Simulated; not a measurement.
Base system: AgCl in the rock salt structure (space group Fm-3m, No. 225).

```yaml
crystal:
  lattice:
    - [0.00000, 2.80575, 2.80575]
    - [2.80575, 0.00000, 2.80575]
    - [2.80575, 2.80575, 0.00000]
  atoms:
    - { symbol: Ag, position: [0.00000, 0.00000, 0.00000] }
    - { symbol: Cl, position: [0.50000, 0.50000, 0.50000] }
```

Cartesian axes are those of the cell as printed.

Calculations: PBE (plane waves to 420 eV, PAW, scalar-relativistic without spin-orbit coupling).

Before the change:

The smallest direct gap is 2.88 eV and the band gap comes out as 0.92 eV. The pressure is 0.00 GPa and the electron mass is 0.27 mₑ (at Γ).

Now apply this change: a pure shear with ε_xy = ε_yx = 0.0086; the atoms relax in the strained cell.

Problem. Estimate the effect on the smallest direct gap, band gap, pressure, energy relative to the base and electron mass.

Solution. The smallest direct gap goes up by 0.033 eV (2.88 eV → 2.92 eV); the band gap falls by 0.01 eV, from 0.92 eV to 0.91 eV; the pressure (mean of the normal stresses, compression positive) stays 0.00 GPa; the energy stays essentially unchanged; the electron mass is still 0.27 mₑ (at Γ).

Masses are band curvatures over ±0.01 Å⁻¹ around the edge. Whether these cells are dynamically stable was not tested.

The program is a first-principles code.
